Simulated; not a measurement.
The parent structure is Au in the fcc (Cu type) structure (space group Fm-3m, No. 225; a = 4.083 Å).

Computed with Kohn–Sham DFT with the PBEsol functional, run with PAW and 420 eV plane waves, scalar-relativistic without spin-orbit coupling.

One change was made to it. Results:

```csv
quantity,base,after
band gap,zero,zero
lattice parameter a,4.083 Å,4.016 Å
```

### Question
Which of these changes matches the shifts?
A) P = 10 GPa
B) P = 0.3 GPa
C) P = −1 GPa
D) P = 1.5 GPa
E) P = 0.7 GPa

### Answer
A, P = 10 GPa. For comparison, the lattice parameter a in the other runs: P = 0.7 GPa gives 4.078 Å; P = 1.5 GPa gives 4.072 Å; P = −1 GPa gives 4.091 Å; P = 0.3 GPa gives 4.081 Å.

No symmetry-breaking start was tried, so stability is untested.
